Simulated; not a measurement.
Subject: the surface energy of the WC(0001) slab, the mean of its two faces, with the listed reservoirs for the atoms in excess. Reaction: W (bcc) + 4 WC (P-6m2) → cell A.

Cell A: a slab of WC (P-6m2) cut along (0001), 9 atoms, hexagonal cell of 2.92 Å (7.4 Å²), symmetry P-6m2, 11.3 Å thick under 16 Å of vacuum, in-plane vectors held at the crystal's; planes from bottom to top: W | C | W | C | W | C | W | C | W; all atoms within 0.5 Å of the crystal's sites, so no reconstruction; spin state with PBE: run without spin, k-point mesh 12×12×1.
```
CELL_PARAMETERS angstrom
      2.92189     0.00000     0.00000
     -1.46094     2.53043     0.00000
      0.00000     0.00000    27.38768
ATOMIC_POSITIONS crystal
  W  0.00000 0.00000 0.29372
  C  0.66667 0.33333 0.34331
  W  0.00000 0.00000 0.39607
  C  0.66667 0.33333 0.44790
  W  0.00000 0.00000 0.50000
  C  0.66667 0.33333 0.55210
  W  0.00000 0.00000 0.60393
  C  0.66667 0.33333 0.65669
  W  0.00000 0.00000 0.70628
```

Reference: W (bcc, Im-3m), 1 atom in the cell; spin state with PBE: run without spin, k-point mesh 26×26×26 on the run's own vectors. Conventional cell: a = b = c = 3.184 Å, α = β = γ = 90.00°.

Reference: WC (P-6m2), 2 atoms in the cell, a perfect crystal on lattice vectors that match the other cells'; spin state with PBE: run without spin, k-point mesh 12×12×10 on the run's own vectors.

Plane-wave PAW calculations with the program, its default PAW set, cutoff 420 eV, 500 eV for r2SCAN. The structures are at rest with PBE, within the held lattices; other levels are single points on them. Neutral cells; Fermi-Dirac smearing of at most 0.10 eV in the solids, energies taken to zero width. The lattices are those relaxed with PBE, so at other levels the solids can be strained, which adds to the spread. A dispersion term (D3(BJ), or D4 for r2SCAN) was computed beside these levels and is taken off wherever the name lacks it. Nuclei at rest; no vibrational terms. No structure search was made; lower ones may exist. Spin-orbit coupling is left out. No correction for cell size.

Task: Give the value at the level PBE.

Result: 3.35 J/m², for W (bcc) + 4 WC (P-6m2) → cell A.

Task: What do the other levels give, and how wide is the spread?

Result: 
| Level | value (J/m²) | less PBE |
|---|---|---|
| r2SCAN | 3.62 | 0.27 |

The levels span 0.27 J/m², from PBE (3.35) to r2SCAN (3.62).
